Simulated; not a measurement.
A structure of (CdS)2/(CdSe)12 zinc blende (110) superlattice on CdSe (CdS and CdSe held in this type, which need not be the stable form) off equilibrium:

```xyz
28
Lattice="4.3817 0.0000 0.0000 0.0000 6.1948 0.0000 0.0000 0.0000 30.3478" Properties=species:S:1:pos:R:3 pbc="T T T"
Cd     0.0000     0.0000     0.0000
S      2.1908     1.5487     0.0000
Cd     2.1908     3.0974     2.0289
S      0.0000     4.6461     2.0289
Cd     0.0000     0.0000     4.1388
Se     2.1908     1.5487     4.1388
Cd     2.1908     3.0974     6.3296
Se     0.0000     4.6461     6.3296
Cd     0.0000     0.0000     8.5204
Se     2.1908     1.5487     8.5204
Cd     2.1908     3.0974    10.7113
Se     0.0000     4.6461    10.7113
Cd     0.0000     0.0000    12.9021
Se     2.1908     1.5487    12.9021
Cd     2.1908     3.0974    15.0929
Se     0.0000     4.6461    15.0929
Cd     0.0000     0.0000    17.2838
Se     2.1908     1.5487    17.2838
Cd     2.1908     3.0974    19.4746
Se     0.0000     4.6461    19.4746
Cd     0.0000     0.0000    21.6654
Se     2.1908     1.5487    21.6654
Cd     2.1908     3.0974    23.8562
Se     0.0000     4.6461    23.8562
Cd     0.0000     0.0000    26.0471
Se     2.1908     1.5487    26.0471
Cd     2.1908     3.0974    28.2379
Se     0.0000     4.6461    28.2379
```

These are PBE (plane waves to 420 eV, PAW) values and carry that method's errors. Spin–orbit coupling is left out. Its k-point mesh 6×4×1, Fermi–Dirac width 0.01 eV.

Problem. What forces act on the atoms (eV/Å, in the order given), and what is the pressure?

Solution. 
```json
[
 {"atom": "Cd1", "Fx": "0.000", "Fy": "0.489", "Fz": "0.238"},
 {"atom": "S2", "Fx": "0.000", "Fy": "-0.198", "Fz": "-0.231"},
 {"atom": "Cd3", "Fx": "0.000", "Fy": "0.489", "Fz": "-0.238"},
 {"atom": "S4", "Fx": "0.000", "Fy": "-0.198", "Fz": "0.231"},
 {"atom": "Cd5", "Fx": "0.000", "Fy": "-0.183", "Fz": "-0.196"},
 {"atom": "Se6", "Fx": "0.000", "Fy": "-0.110", "Fz": "0.264"},
 {"atom": "Cd7", "Fx": "0.000", "Fy": "-0.004", "Fz": "0.011"},
 {"atom": "Se8", "Fx": "0.000", "Fy": "0.008", "Fz": "0.001"},
 {"atom": "Cd9", "Fx": "0.000", "Fy": "-0.002", "Fz": "0.000"},
 {"atom": "Se10", "Fx": "0.000", "Fy": "0.001", "Fz": "0.002"},
 {"atom": "Cd11", "Fx": "0.000", "Fy": "-0.001", "Fz": "0.000"},
 {"atom": "Se12", "Fx": "0.000", "Fy": "0.001", "Fz": "0.000"},
 {"atom": "Cd13", "Fx": "0.000", "Fy": "0.000", "Fz": "0.000"},
 {"atom": "Se14", "Fx": "0.000", "Fy": "0.000", "Fz": "0.000"},
 {"atom": "Cd15", "Fx": "0.000", "Fy": "0.000", "Fz": "0.000"},
 {"atom": "Se16", "Fx": "0.000", "Fy": "0.000", "Fz": "0.000"},
 {"atom": "Cd17", "Fx": "0.000", "Fy": "0.000", "Fz": "0.000"},
 {"atom": "Se18", "Fx": "0.000", "Fy": "0.000", "Fz": "0.000"},
 {"atom": "Cd19", "Fx": "0.000", "Fy": "0.000", "Fz": "0.000"},
 {"atom": "Se20", "Fx": "0.000", "Fy": "0.000", "Fz": "0.000"},
 {"atom": "Cd21", "Fx": "0.000", "Fy": "-0.001", "Fz": "0.000"},
 {"atom": "Se22", "Fx": "0.000", "Fy": "0.001", "Fz": "0.000"},
 {"atom": "Cd23", "Fx": "0.000", "Fy": "-0.002", "Fz": "0.000"},
 {"atom": "Se24", "Fx": "0.000", "Fy": "0.001", "Fz": "-0.002"},
 {"atom": "Cd25", "Fx": "0.000", "Fy": "-0.004", "Fz": "-0.011"},
 {"atom": "Se26", "Fx": "0.000", "Fy": "0.008", "Fz": "-0.001"},
 {"atom": "Cd27", "Fx": "0.000", "Fy": "-0.183", "Fz": "0.196"},
 {"atom": "Se28", "Fx": "0.000", "Fy": "-0.110", "Fz": "-0.264"}
]
```

Pressure: -0.31 GPa.
